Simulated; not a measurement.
For WTe₂ (P-6m2, No. 187, 3 atoms in the cell; a single layer with vacuum along c, whose length has no physical meaning; start mp-1023926; a measured phase of this formula has another space group), PBEsol (plane waves, PAW) gives:

- equilibrium in-plane lattice constant a = 3.496 Å

Q: What does HSE06 (PAW) give for the same quantity?

A: 
- lattice constant a: 3.519 Å (increases by 0.7 %)

Changes are worked out from the printed values.

Unless a cell is named, each level is at its own relaxed cell.

Levels without +SOC leave out spin–orbit coupling, which shifts energies and cells of such heavy elements.

Caveats: the relaxation could not lower the start's symmetry, so the cell can be a saddle point above a distorted one (PBEsol, HSE06). The program's density-functional and Hartree–Fock values are scalar-relativistic unless marked +SOC, with PAW data made under PBE.

A start named mp-… is a Materials Project structure, which need not be a measured phase.
